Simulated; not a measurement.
Consider Ge vacancy in rutile GeO2, charge state -4. The step: one Ge atom jumps into the vacancy from a nearby Ge site; the atom moves 2.69 Å along (0.00, 0.00, -0.92) of the unit cell; the moving atom starts with neighbours 2 O at 1.80, 4 O at 1.98 Å and ends with 2 O at 1.80, 4 O at 1.98 Å. A PBE band (plane-wave PAW, one k-point at (0.250, 0.250, 0.250), 72 host sites, 102 SCF runs with any check of the saddle's order, static, no finite-size correction) gives a forward barrier of 2.41 eV. The saddle point's order was not checked, and it lies on a symmetry element of the cell, where a band can be held. The charge state is imposed; whether it is stable for some Fermi level was not computed. Forms of the defect that were not tried may lie lower.

Single points at the band's start and saddle point can refine it. Rough cost of one point, in units of the band's mean SCF on the same machine:

```csv
Level,Cost of one point
"PBE, a 2×2×2 k-point mesh shifted by half a step",about 4
"r2SCAN at 500 eV, one k-point at (0.250, 0.250, 0.250)",about 2
```

Q: Which of these move the barrier by more than 0.1 eV, and how far does each move it?

A: Not one does. PBE, a 2×2×2 k-point mesh shifted by half a step: 0.00 eV; r2SCAN at 500 eV, one k-point at (0.250, 0.250, 0.250): -0.01 eV. Each functional is compared with PBE at the same k-points.

The program is a quantum-chemistry and plane-wave code.
